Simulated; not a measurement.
Defect: interstitial F in spinel MgAl2O4, charge state -1. The step: a concerted move, in which F travels most; the atom moves 1.67 Å along (0.14, 0.00, -0.14) of the unit cell; the moving atom starts with neighbours Al at 1.88; Mg at 1.90, Mg at 2.07; O at 2.12, O at 2.17 Å and ends with Al at 1.88; Mg at 1.90, Mg at 2.07; O at 2.12, O at 2.17 Å. DFT values are from the program (plane-wave PAW, 420 eV unless said) in a cell of 56 host sites, spin-restricted, static, with no finite-size correction. The charge state is imposed; whether it is stable for some Fermi level was not computed. Sites that were not tried may lie lower. The start lies 0.41 eV above the lowest site run (PBE). For the PBE band: the saddle point's order was not checked, and it lies on a symmetry element of the cell, where a band can be held.

```
Level                                                              Forward barrier (eV)  Cost of the band or of the saddle's single point
-----------------------------------------------------------------  --------------------  ------------------------------------------------
CHGNet universal potential (has no charge state), its own band                     0.10                                                 -
PBE, the Γ point alone, band relaxed                                               0.17             about 4 core-minutes (a rough figure)
PBE, a 2×2×2 k-point mesh shifted by half a step, same geometries                  0.18                      very roughly 60 core-seconds
r2SCAN at 500 eV, the Γ point alone, same geometries                         (withheld)            about 30 core-seconds (a rough figure)
```

### Question
What belongs in the gaps?

### Answer

- r2SCAN at 500 eV, the Γ point alone, same geometries, Forward barrier (eV): 0.16

The program is a code for electronic structure.
